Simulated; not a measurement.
The complex Y on the Ga site + N vacancy in wurtzite GaN (the Ga site; N 1.98 Å away, along c) and its isolated parts, with the Fermi level 0.90 eV above the valence-band maximum, each in its stable bound charge state.

Method: PBE, PAW (plane waves to 420 eV). Set-up: 96-site cell; 2×2×2 shifted k-points; host gap 1.71 eV; charged states image-corrected; not converged in cell size; flagged in the runs: for some of the defects a host whose relaxation on this sampling wasn't shown to rest, a strain field that reaches the edge of the cell.

```csv
defect,charge,"E_f, elements as references (eV)"
Y on the Ga site,0,-0.98
N vacancy,+1,2.32
```

Is the complex bound, by how much, and in which charge state?

The complex has charge +1 and E_f = 0.95 eV: -0.98 + 2.32 − (0.95) = 0.39 eV, bound.
